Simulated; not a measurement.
The complex Ru vacancy + Pt on the Ru site in hcp Ru (the Ru site; Ru 2.66 Å away) and its isolated parts, neutral cells.

Calculation: PBE, PAW (plane waves to 420 eV). Cell and caveats: 48-site cell; 4×4×4 shifted k-points; no spin–orbit coupling; energies good to tenths of an eV; the relaxation kept the symmetry of the starting site; flagged in the runs: for some of the defects a host that isn't quite at rest in this cell.

```csv
defect,charge,"E_f, elements as references (eV)"
Ru vacancy,0,2.78
Pt on the Ru site,0,-0.06
```

### Question
Is the complex bound, and by how much?

### Answer
The complex has E_f = 2.48 eV: 2.78 + -0.06 − (2.48) = 0.24 eV, bound.
